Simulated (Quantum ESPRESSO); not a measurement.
Input and output of a self-consistent single point for AlN (P6_3mc, 8 atoms in the cell) (Quantum ESPRESSO).

Level of theory: PBE, GBRV 1.5 ultrasoft (PBE) pseudopotentials (plane waves; Quantum ESPRESSO).

```xyz
8
Lattice="3.0998 0.0000 0.0000 -1.5499 2.6845 0.0000 0.0000 0.0000 10.1479" Properties=species:S:1:pos:R:3 pbc="T T T"
Al     0.0000     0.0000     0.0000
Al     0.0000     0.0000     5.0740
Al     1.5499     0.8948     7.6128
Al     0.0000     1.7897     2.5388
N      0.0000     0.0000     8.2417
N      0.0000     0.0000     3.1678
N      1.5499     0.8948     5.7162
N      0.0000     1.7897     0.6423
```

Reference input (self-consistent single point, DFT, PBE, plane waves, PseudoDojo standard norm-conserving (PBE) pseudopotentials): ecutwfc = 85 Ry; occupations = smearing; smearing = gaussian; degauss = 0.0036749 Ry; potentials = {Al: Al.upf, N: N.upf}; K_POINTS = automatic 6 6 2 0 0 0; conv_thr = 1e-09 Ry. This run's input differs from it in these lines:

```diff
@@ -15,3 +15,4 @@
    ntyp = 2
-   ecutwfc = 85
+   ecutwfc = 40
+   ecutrho = 200
    occupations = 'smearing'
@@ -24,4 +25,4 @@
 ATOMIC_SPECIES
-Al    26.9815  Al.upf
-N     14.0070  N.upf
+Al    26.9815  al_pbe_v1.uspp.F.UPF
+N     14.0070  n_pbe_v1.2.uspp.F.UPF
 ATOMIC_POSITIONS {crystal}
```

The program printed (abridged):

```
     Self-consistent Calculation

     iteration #  1     ecut=    40.00 Ry     beta= 0.70

---- Real-time Memory Report at c_bands before calling an iterative solver
            75 MiB given to the printing process from OS
            36 MiB allocation reported by mallinfo(arena+hblkhd)
------------------

     total energy              =    -107.17185568 Ry
     estimated scf accuracy    <       2.41525481 Ry

     iteration #  2     ecut=    40.00 Ry     beta= 0.70

---- Real-time Memory Report at c_bands before calling an iterative solver
            96 MiB given to the printing process from OS
   [... lines left out ...]

---- Real-time Memory Report at c_bands before calling an iterative solver
           100 MiB given to the printing process from OS
            65 MiB allocation reported by mallinfo(arena+hblkhd)
------------------

     total energy              =    -108.19497460 Ry
     estimated scf accuracy    <          6.8E-09 Ry

     iteration # 13     ecut=    40.00 Ry     beta= 0.70

---- Real-time Memory Report at c_bands before calling an iterative solver
           100 MiB given to the printing process from OS
            65 MiB allocation reported by mallinfo(arena+hblkhd)
------------------
     End of self-consistent calculation

     the Fermi energy is     9.4565 ev

!    total energy              =    -108.19497460 Ry
     estimated scf accuracy    <          3.2E-10 Ry
     smearing contrib. (-TS)   =      -0.00000000 Ry
     internal energy E=F+TS    =    -108.19497460 Ry

     convergence has been achieved in  13 iterations

     Forces acting on atoms (cartesian axes, Ry/au):

     atom    1 type  1   force =     0.00000000    0.00000000    0.01063107
     atom    2 type  1   force =     0.00000000    0.00000000    0.01063107
     atom    3 type  1   force =    -0.00000000   -0.00000000   -0.00271930
     atom    4 type  1   force =     0.00000000    0.00000000   -0.00271930
     atom    5 type  2   force =     0.00000000    0.00000000    0.00203223
   [... lines left out ...]

     Total force =     0.021139     Total SCF correction =     0.000009

          total   stress  (Ry/bohr**3)                   (kbar)     P=       24.65
   0.00022346   0.00000000   0.00000000           32.87        0.00        0.00
   0.00000000   0.00022346   0.00000000            0.00       32.87        0.00
   0.00000000   0.00000000   0.00005589            0.00        0.00        8.22

   JOB DONE.
```

The run converged in 13 iterations. Against the reference run the pressure goes from 1.65 to 2.47 GPa, the largest force hardly changes (0.279 to 0.273 eV/Å) and the gap on the mesh goes from 4.025 to 4.011 eV.

The starting cell was generated: these elements placed on a structure prototype, without a prior relaxation; it need not be a known phase or ordering of this composition. Its lattice was rescaled by a random factor within 2.5 % of one.
